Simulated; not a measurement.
Take TiO$_{2}$ in the anatase structure (space group I4_1/amd, No. 141; a = 3.798 Å, c = 9.704 Å) as the base. Axes: x, y, z lie along a, b, c of the conventional cell.

All numbers come from PBE (plane waves to 420 eV, PAW, spin-orbit coupling left out), earlier PAW set.

Perturbation: tensor shear ε_xz = +3.65 % (engineering shear γ = 0.0730), atoms relaxed at fixed cell.

Q: Predict the stress tensor and what it implies for the stiffness.

A: Stress of the strained cell less that of the base (GPa, compression positive):
```
   0.21    0.00   -3.53
   0.00   -1.28    0.00
  -3.53    0.00    0.01
```

Then −Δσ/γ with γ = 2ε = 0.0730 gives secant stiffness values (nonlinear terms included at this strain): C55 ≈ 48 GPa.

As a check, the harmonic strain energy −½ V₀ Δσ:ε is 9.4 meV/atom; the computed energy rise is 9.3 meV/atom.

Whether these cells are dynamically stable was not tested. The final runs are not spin-polarised.

The program is a code for electronic structure.
